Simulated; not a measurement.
CdIn2Te4: response to strain

Start from CdIn$_{2}$Te$_{4}$ (space group I-4, No. 82).

```xyz
7
Lattice="-3.1169 3.1169 6.2100 3.1169 -3.1169 6.2100 3.1169 3.1169 -6.2100" Properties=species:S:1:pos:R:3 pbc="T T T"
Cd     0.0000     0.0000     0.0000
In     0.0000     0.0000     6.2100
In     0.0000     3.1169     3.1050
Te     1.7452     1.3870     1.7274
Te     1.3870     4.4886    -1.7274
Te     1.3717     1.7300     7.9374
Te     1.7300    -1.3717     4.4826
```

Cartesian axes are those of the cell as printed.

Strains are applied to the cell and any free atomic positions relax; under biaxial strain the out-of-plane vector relaxes too.

Method: PBEsol/PAW, scalar-relativistic without spin-orbit coupling.

```json
[
 {"change": "base", "out-of-plane strain": "–", "band gap": "0.80 eV"},
 {"change": "biaxial strain +0.75 %, plane normal [001], relaxed out of plane", "out-of-plane strain": "-0.79 %", "band gap": "0.83 eV"},
 {"change": "biaxial strain +1.50 %, plane normal [001], relaxed out of plane", "out-of-plane strain": "-1.60 %", "band gap": "0.85 eV"},
 {"change": "biaxial strain +2.25 %, plane normal [001], relaxed out of plane", "out-of-plane strain": "-2.44 %", "band gap": "0.86 eV"},
 {"change": "biaxial strain +3.00 %, plane normal [001], relaxed out of plane", "out-of-plane strain": "-3.29 %", "band gap": "0.87 eV"}
]
```

With Te present, leaving out spin-orbit coupling can change the band edges. Whether these cells are dynamically stable was not tested.
